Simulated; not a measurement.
## Worked example: self-consistent single point of the (001) slab of Te (cut from a parent of space group no. 152; 3 atoms in the cell) in the unnamed code

Method: PBE (plane waves, PAW; the unnamed code).

This input was run:

Unnamed-code input:
```yaml
crystal:
  lattice:
    - [4.524047, 0.000000, 0.000000]
    - [-2.262024, 3.917940, 0.000000]
    - [0.000000, 0.000000, 13.933400]
  atoms:
    - { symbol: Te, position: [0.256700, 0.000000, 0.358850] }
    - { symbol: Te, position: [1.000000, 0.256700, 0.500000] }
    - { symbol: Te, position: [0.743300, 0.743300, 0.641150] }
basis:
  ecutwfc: 420.0
kpoints:
  mp_grid: { grid: [5, 5, 1] }
hamiltonian:
  xc: pbe
  pseudopotentials: { kind: paw }
scf:
  occupations: { method: gaussian, width: 0.2 }
output:
  forces: true
  eigenvalues: true
  stress: true
```

Output (repeated stretches shortened):

```
Pseudopotentials: kind: paw
Pseudopotential: Te, paw, valence charge 16
Crystal: 3 atoms, lattice volume = 246.969 Å³
Basis set: ecut = 420 eV, 4829 PW (Γ), exchange–correlation on 64×64×192 points (8 copies of the dense FFT grid, shifted against one another)
Bands: 29, of which v1, the nominal top of the filled ones, is band 24 counted from 1 (23 counted from 0)
Symmetry: 2 space group operations
Space group: C2 (ITA 5), of the structure as read, at distance tolerance 6.3e-5 Å
k-points: 9 of 25 (time reversal used)
Initial density: superposition of atomic densities (neutral atoms: chi_scale 0, normalization atom), corrected by the library's trained network
Initial wavefunctions: pseudopotential atomic-orbital guess
Eigensolver: davidson
Functional: x = pbe(κ = 0.804, μ = 0.2195149727645171), c = pbe(β = 0.06672455060314922)
SCF iter   1: F=—  HF=-20938.953390 eV  |F-HF|=—  |Δ(HF+E_count)|=         —  Δρ=1.33e-3  dr2=1.33e-2  ethr=1.77e-3  ⟨swp⟩=7.8  Hψ=1213  notcnv=0
all-band conjugate gradients solve this SCF's bands
preconditioner: auto → LDOS
SCF iter   2: F=—  HF=-20938.961949 eV  |F-HF|=—  |Δ(HF+E_count)|=   8.56e-3  Δρ=1.83e-3  dr2=4.74e-2  ethr=2.77e-5  ⟨swp⟩=3.0  Hψ=539  notcnv=0  defer=1
SCF iter   3: F=—  HF=-20938.953311 eV  |F-HF|=—  |Δ(HF+E_count)|=   8.64e-3  Δρ=3.59e-4  dr2=4.74e-4  ethr=2.77e-5  ⟨swp⟩=3.0  Hψ=494  notcnv=0  defer=1
SCF iter   4: F=—  HF=-20938.953201 eV  |F-HF|=—  |Δ(HF+E_count)|=   1.09e-4  Δρ=6.60e-5  dr2=2.65e-5  ethr=9.86e-7  ⟨swp⟩=2.0  Hψ=431  notcnv=0  defer=1
SCF iter   5: F=—  HF=-20938.953263 eV  |F-HF|=—  |Δ(HF+E_count)|=   6.19e-5  Δρ=3.07e-5  dr2=2.80e-6  ethr=5.52e-8  ⟨swp⟩=2.0  Hψ=469  notcnv=0  defer=1
SCF iter   6: F=-20938.953262 eV  HF=-20938.953262 eV  |F-HF|=1.98e-8  |Δ(HF+E_count)|=   9.11e-7  Δρ=4.71e-6  dr2=6.50e-8  ethr=2.08e-10  ⟨swp⟩=8.9  Hψ=1445  notcnv=0
SCF 1 converged in 6 iterations: F = -20938.953262 eV  dr2 = 6.50e-8
SCF converged after 6 iterations
Free energy (F): -20938.953262 eV
Harris-Foulkes:  -20938.953262 eV  (|F-HF|=1.98e-8)
Internal energy: -20938.935861 eV  (E = F + TS)
E sigma→0 (E₀):  -20938.944562 eV
Entropy (-TS):   -0.017401 eV (-5.800 meV/atom)
Fermi energy:    0.362819 eV
--- Per-component energies (eV) ---
  E_band       = -1171.120615
  E_kinetic    = 535.435019
  E_local      = -13558.389946  (includes V_loc(G=0)·N_el)
  E_nonlocal   = -931.431728
  E_hartree    = 7114.451918
  E_xc         = -368.894248
  E_vxc        = -306.795675  (∫ρ·V_xc dr)
  E_paw        = -13986.238413  (= ΣΔE_a)
  E_vpaw       = -1138.857553  (= ΣTr[D̂ρ^β])
  E_aug_tail   = -0.000560  (compensation charges beyond the density's cutoff)
  E_ewald      = 256.132097
  E_smearing   = -0.017401  (= −TS)
  E_closure    = 0.000000  (closes the sum)
  Σ components = -20938.953262   (vs F -20938.953262, Δ=0.00e0)
--- Forces (eV/Å), atoms counted from 1 ---
  atom   1  Te     0.23369664     0.15373424     0.62446851
  atom   2  Te     0.01631711    -0.02826207    -0.00000000
  atom   3  Te    -0.24998606    -0.12552014    -0.62446851
  max |Σ_I F_I| component: 4.80e-5 eV/Å
--- Stress (GPa, compression-positive) ---
       -1.669006      -0.336053      -0.616928
       -0.336053      -1.280966      -0.356184
       -0.616928      -0.356184      -1.592481
  P = ⅓ Tr σ = -1.5142 GPa (-15.142 kbar)
  The stress holds the Pulay correction. Without it, at fixed plane waves, as pw.x and ABINIT print it: P = -1.5238 GPa
--- Band table (eV; the first three rows and the last of 9) ---
  k-point 0: bands = ["-37.2898", "-37.2871", "-37.2726", "-37.2453", "-37.2425", "-36.0208", "-36.0183", "-36.0074", "-36.0072", "-35.8946", "-35.8945", "-35.8213", "-35.8212", "-35.8003", "-35.7997", "-12.2774", "-10.0896", "-8.3162", "-2.4939", [...]
  k-point 1: bands = ["-37.2896", "-37.2870", "-37.2726", "-37.2453", "-37.2424", "-36.0209", "-36.0184", "-36.0074", "-36.0072", "-35.8945", "-35.8944", "-35.8213", "-35.8211", "-35.8003", "-35.7998", "-12.0682", "-9.9683", "-8.5481", "-2.9728", [...]
  k-point 2: bands = ["-37.2894", "-37.2868", "-37.2725", "-37.2452", "-37.2421", "-36.0211", "-36.0185", "-36.0074", "-36.0070", "-35.8943", "-35.8942", "-35.8214", "-35.8209", "-35.8002", "-35.7998", "-11.6253", "-9.7653", "-9.0588", "-3.6876", [...]
  k-point 8: bands = ["-37.2895", "-37.2869", "-37.2724", "-37.2449", "-37.2422", "-36.0214", "-36.0184", "-36.0071", "-36.0069", "-35.8945", "-35.8945", "-35.8209", "-35.8209", "-35.8001", "-35.7997", "-11.5511", "-9.8080", "-8.9361", "-3.5387", [...]
```

The run converged in 6 iterations.

The starting cell comes from a database of computed structures (which also holds hypothetical and non-ambient phases and stackings), without a prior relaxation at this level. The slab is cut from that crystal, and its faces are unrelaxed. Its lattice was rescaled in the plane by a random factor within 2.5 % of one. Spin-orbit coupling is off. Spin polarisation is off, though cut faces can carry moments.
